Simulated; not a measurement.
An OH-capped Si nanowire along [110], 8 atoms a period besides the caps, relaxed period 3.894 Å, atoms relaxed at each strain.

```csv
strain,energy (meV a period),axial force (nN)
-0.015,+19.3,-1.04
+0.015,+18.3,+1.01
```

All values below come from PBE (plane waves to 420 eV, PAW). Mesh 1×1×8. No spin polarisation. One-dimensional cell, images about 11 Å apart. An idealised model, cut from the bulk lattice. It keeps the symmetry and period of its start, so it need not be a minimum against all distortions. Buckling under compression is shut out by symmetry and the short period. Energies are free energies at a Fermi–Dirac width of 0.02 eV, from the unstrained cell.

Largest distance between nuclei across the axis 10.4 Å.

Question: Work out the axial stiffness dF/dε in two ways, and what it means for a modulus.

Answer: From the forces: (+1.01 − (-1.04))/0.030 = 68.3 nN. From the energies: (E₊ + E₋)/(ε² c) = 0.0376 eV/(0.015² × 3.894 Å) = 42.92 eV/Å = 68.8 nN. The two agree to within 1 %. A modulus needs an area, which is a convention at this size: a disc as wide as the nuclei (10.4 Å) gives 80 GPa, one 2.5 Å wider 52 GPa.
